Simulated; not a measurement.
# BN, element substitutions

Consider BN in the h-BN type structure (space group P6_3/mmc, No. 194; a = 2.5005 Å, c = 6.4117 Å).

Each row replaces one element on all its sites; cell and atoms are relaxed.

All numbers come from PBEsol-D3(BJ), no SOC.

Candidates:
(a) B → P
(b) B → Ru
(c) B → Al
(d) N → Bi

For the base:

```
Quantity   Result
---------  ------
C/a ratio   2.564
```

Task: Order them by c/a ratio, highest first.

Result: (a) B → P (1.999), (b) B → Ru (1.865), (d) N → Bi (1.272), (c) B → Al (1.250)

A substituted structure can be a hypothetical phase: it was relaxed in the symmetry of its start and not tested for stability. Run without spin polarisation: RuN. The D3 term's C6 switches between coordination references near this geometry, which can add small steps to energies.
